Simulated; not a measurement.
System: TaS₂ (P6₃/mmc, No. 194; undistorted form, which takes a superstructure on cooling). Method: PBE-D3(BJ) (plane waves, PAW).

Numerical settings: plane-wave cutoff 520 eV, scalar-relativistic PAW data made under PBE.

Computed at the level's own relaxed cell.

Estimate the lattice constant a and lattice parameter c that the calculation returns.


lattice constant a: 3.301 Å
lattice parameter c: 11.742 Å

Spin–orbit coupling is not included.

The computed numbers hold no vibrational or temperature effects.

Computing time: very roughly 120 core-seconds.
